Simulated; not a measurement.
Point defect H interstitial started at a bond centre in diamond

These are HSE06 on PBE geometries, PAW (plane waves to 420 eV) values and carry that method's errors. A supercell of 216 sites (3×3×3 repeats of a cell of 8 atoms) was used; the energies come from a Γ-point sampling of its zone. Site at the start: bond centre of C and C, 1.55 Å. Finite-size correction: monopole term and site-potential alignment. Dielectric constants: PBE linear response of the host. Host gap at this level: 5.29 eV. A cell of this size leaves errors of a few tenths of an eV. Spin–orbit coupling is left out. Each state is the lowest found from its start.

Formation energies E_f are given with the Fermi level at the valence-band maximum. Chemical conditions: host crystal and elements as references (Δμ(H) = 0.00 eV; H taken from its element, since no compound that bounds it was computed at this level; only phases computed here count, gases as isolated molecules at 0 K). Reference phases: H: H2 molecule.

The name describes the start; the neighbours show where the atoms ended.

Charges with a result: +1, 0, −1. Others weren't obtained, and one of them could lie lower, also by skipping a charge.

```
charge         moment (μB)  point group  largest move off a lattice site (Å)  neighbours of the last H atom of the defect at the end (Å)  image correction with alignment (eV)  E_f, host crystal and elements as references (eV)
------  ------------------  -----------  -----------------------------------  ----------------------------------------------------------  ------------------------------------  -------------------------------------------------
+1      not spin-polarised           C2                                 0.25                              C 1.15, C 1.15, C 1.74, C 1.75                                  0.33                                               3.41
0                      1.0          D3d                                 0.36                                              C 1.14, C 1.14                                  0.00                                               4.84
−1      not spin-polarised          D3d                                 0.39                                              C 1.17, C 1.17                                  0.29                                               8.60
```

Point groups are those of the whole cell at tolerances of 0.03 and 0.1 Å ("near" where only the looser one holds); none is given for unsettled states.

No other site or start that was run ended lower by more than 0.1 eV.

Transition levels above the valence-band maximum: ε(+1/0) = 1.43 eV; ε(0/−1) = 3.76 eV. On the lower envelope of the bound states, inside the gap: (+1/0) at 1.43 eV; (0/−1) at 3.76 eV.

Flagged in the runs: zone-centre sampling.
